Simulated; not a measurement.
The reference is KNbO₃ (space group P4mm, No. 99; a = 3.992 Å, c = 4.229 Å). Axes: x, y, z lie along a, b, c of the conventional cell.

All numbers come from PBE (plane waves to 420 eV, PAW, no spin-orbit coupling), earlier PAW set.

For the base:

```
Item                             Result
-----------------------------  --------
Pressure                       0.00 GPa
Shortest interatomic distance   1.832 Å
```

It is then changed as follows: the cell is stretched by 1.43 % along y with no lateral relaxation; the atoms relax in the strained cell.

Question: Predict the new pressure.

Answer: The pressure (mean of the normal stresses, compression positive) goes from zero to -2.12 GPa.

Question: Predict the new largest internal atomic displacement.

Answer: The largest internal atomic displacement is 0.018 Å.

Question: What happens to the energy relative to the base?

Answer: The energy rises by 2.7 meV/atom.

Question: How does this affect the shortest interatomic distance?

Answer: The shortest interatomic distance is nearly the same (1.832 Å against 1.831 Å).

Stability against distortions was not tested. This is not the structure that KNbO3 has at room temperature and ambient pressure.

The program is a first-principles code.
